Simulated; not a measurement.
MnSi under a change: pressure 0.9 GPa

The parent structure is MnSi (space group P2_13, No. 198; a = 4.557 Å; ferromagnetic).

It is then changed as follows: a hydrostatic pressure of 0.9 GPa.

Computed with Kohn–Sham DFT with the r2SCAN functional, run with PAW and 500 eV plane waves, no spin-orbit coupling. k-mesh 10×10×10 (Γ-centred); smearing 0.05 eV (Fermi–Dirac).

The volume per atom shrinks by 0.06 Å³, from 11.83 Å³ to 11.77 Å³ and the density rises by 0.03 g/cm³, from 5.83 g/cm³ to 5.86 g/cm³. The lattice parameter a shrinks by 0.014 bohr to 8.597 bohr and the shortest interatomic distance shrinks by 0.0058 bohr to 4.377 bohr. The band gap stays zero and the magnetic state stays ferromagnetic. The largest site moment hardly moves (from 2.19 μB to 2.18 μB).

Final structure:

```xyz
8
Lattice="4.5493 0.0000 0.0000 0.0000 4.5493 0.0000 0.0000 0.0000 4.5493" Properties=species:S:1:pos:R:3 pbc="T T T"
Mn     0.6334     0.6334     0.6334
Mn     2.9081     1.6412     3.9159
Mn     3.9159     2.9081     1.6412
Mn     1.6412     3.9159     2.9081
Si     3.8456     3.8456     3.8456
Si     1.5710     2.9784     0.7037
Si     0.7037     1.5710     2.9784
Si     2.9784     0.7037     1.5710
```

Other magnetic orders, which the real material may have, were not ruled out. Load acts through the strain it causes; cell and atoms are relaxed under it. No phonon test of stability was made.
